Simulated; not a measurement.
System: L1₂ (Cu3Au-type) Pd3Fe. Method: LDA (plane waves, PAW).

Run with plane-wave cutoff 520 eV, 14×14×14 k mesh, Fermi–Dirac smearing 0.05 eV, spin-polarised with parallel moments, scalar-relativistic PAW data made under PBE.

Properties against volume:

```tsv
V (Å³/atom)	P (GPa)	moment (μB per cell of 4 atoms)
12.768	16.07	4.11
13.039	10.06	4.13
13.311	4.74	4.15
13.583	0.03	4.18
13.854	-4.13	4.19
14.126	-7.82	4.21
14.398	-11.07	4.23
```

The program is a code for electronic structure.
